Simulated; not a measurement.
# CdS: response to strain

Consider CdS in the zinc blende structure (space group F-43m, No. 216; a = 5.825 Å). Axes: x, y, z lie along the cube axes.

Strains are applied to the cell and any free atomic positions relax; under biaxial strain the out-of-plane vector relaxes too; under stress the whole cell relaxes.

All numbers come from Kohn–Sham DFT with the PBEsol functional, run with PAW and 420 eV plane waves, no spin-orbit coupling, earlier PAW set.

Notes on the quantities. energy relative to the base: free energy F.

```csv
change,band gap,energy relative to the base,space group
base,1.01 eV,0 meV/atom,F-43m (No. 216)
"biaxial strain +4.19 %, plane normal [001], relaxed out of plane",0.79 eV,+12 meV/atom,I-4m2 (No. 119)
"biaxial strain −2.75 %, plane normal [110], relaxed out of plane",0.95 eV,+10 meV/atom,Imm2 (No. 44)
"biaxial strain −2.47 %, plane normal [110], relaxed out of plane",0.96 eV,+8.3 meV/atom,Imm2 (No. 44)
isotropic strain +0.87 %,0.96 eV,+3.1 meV/atom,F-43m (No. 216)
isotropic strain +1.32 %,0.93 eV,+7.1 meV/atom,F-43m (No. 216)
uniaxial strain ε_yy = +2.57 %,0.93 eV,+3.7 meV/atom,I-4m2 (No. 119)
uniaxial strain ε_zz = −1.83 %,1.01 eV,+1.9 meV/atom,I-4m2 (No. 119)
"uniaxial stress, 8 GPa tension along x",0.44 eV,+87 meV/atom,I-4m2 (No. 119)
"uniaxial stress, 2 GPa tension along z",0.89 eV,+8.4 meV/atom,I-4m2 (No. 119)
```

Beyond what the load breaks, stability against distortions was not tested. Under 8 GPa tension along x the cell stretched strongly, from 5.825 to 6.87 Å along x, but each atom keeps its four equal bonds: it is still a distorted zinc blende structure.
